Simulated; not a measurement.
# Evanescent states of SnS$_{2}$ (P-3m1, CdI2 type, 3 atoms a cell, 22.6 Å³ an atom) along the normal of (111)

The numbers are results of PBEsol (plane waves, PAW), not measurements.

No gap correction and no spin-orbit coupling; mid-gap values are interpolated between computed energies.

Energies count from the valence-band top; κ is the least over a 6×6 mesh across the current.

| E (eV) | κ (1/Å) | where |
|---|---|---|
| 0.04 | 0.097 | off Γ |
| 0.10 | 0.132 | off Γ |
| 0.17 | 0.140 | off Γ |
| 0.24 | 0.148 | off Γ |
| 0.32 | … | Γ |
| 0.39 | … | Γ |
| 0.46 | … | Γ |
| 0.53 | … | Γ |
| 0.59 | … | Γ |
| 0.67 | … | Γ |
| 0.73 | … | Γ |
| 0.81 | … | off Γ |
| 0.88 | 0.131 | off Γ |
| 0.94 | 0.117 | off Γ |
| 1.01 | 0.099 | off Γ |
| 1.08 | 0.076 | off Γ |

Problem. Complete the blanks.

Solution. 
- 0.32, κ (1/Å): 0.153
- 0.39, κ (1/Å): 0.154
- 0.46, κ (1/Å): 0.154
- 0.53, κ (1/Å): 0.153
- 0.59, κ (1/Å): 0.151
- 0.67, κ (1/Å): 0.150
- 0.73, κ (1/Å): 0.147
- 0.81, κ (1/Å): 0.144
